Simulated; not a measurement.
Subject: the formation energy of SiC (R-3m) from the elements. Reaction: C (graphite) + Si (diamond) → SiC (R-3m). A negative value means that the right-hand side lies lower. The value is per atom of the solid.

SiC (R-3m), 4 atoms in the cell; this is a structure built by hand that this text hasn't matched to a measured one, k-point mesh 12×12×12 on the run's own vectors.
```yaml
crystal:
  lattice:
    - [-1.53758, 2.66316, 0.00000]
    - [-3.07515, 0.00000, 0.00000]
    - [-1.53758, 0.88772, 5.30463]
  atoms:
    - { symbol: Si, position: [0.07430, 0.07430, 0.77710] }
    - { symbol: Si, position: [0.92570, 0.92570, 0.22290] }
    - { symbol: C, position: [0.55041, 0.55041, 0.34878] }
    - { symbol: C, position: [0.44959, 0.44959, 0.65122] }
```

C (graphite, P6₃/mmc), 4 atoms in the cell, k-point mesh 18×18×6 on the run's own vectors. Conventional cell: a = b = 2.465 Å, c = 6.742 Å, α = β = 90.00°, γ = 120.00°.

Si (diamond, Fd-3m), 2 atoms in the cell, k-point mesh 10×10×10 on the run's own vectors. Conventional cell: a = b = c = 5.421 Å, α = β = γ = 90.00°.

All numbers come from an electronic-structure code, plane waves with PAW, the program's default PAW set, cutoff 420 eV, 500 eV for r2SCAN. The structures are at rest with PBE+D3(BJ); other levels are single points on them. HSE06 runs on coarser k-point meshes, mended by the PBE difference between the two meshes. Some cells are metallic or hold partly filled levels, where a hybrid on a coarse mesh is less sure. Neutral cells; Fermi-Dirac smearing of at most 0.05 eV in the solids, energies taken to zero width. The lattices are those relaxed with PBE+D3(BJ), so at other levels the solids can be strained, which adds to the spread. A dispersion term (D3(BJ), or D4 for r2SCAN) was computed beside these levels and is taken off wherever the name lacks it. Nuclei at rest; no vibrational terms.

Problem. Estimate the value that r2SCAN returns for this input.

Solution. 0.08 eV/atom, for C (graphite) + Si (diamond) → SiC (R-3m).

Problem. List the value at the remaining levels and say how far they part.

Solution. 
```json
[
 {"Functional": "PBE", "value (eV/atom)": "0.12", "less r2SCAN": "0.04"},
 {"Functional": "PBE+D3(BJ)", "value (eV/atom)": "0.07", "less r2SCAN": "-0.01"},
 {"Functional": "HSE06", "value (eV/atom)": "0.08", "less r2SCAN": "0.00"}
]
```

The levels shown span 0.05 eV/atom, from PBE+D3(BJ) (0.07) to PBE (0.12).
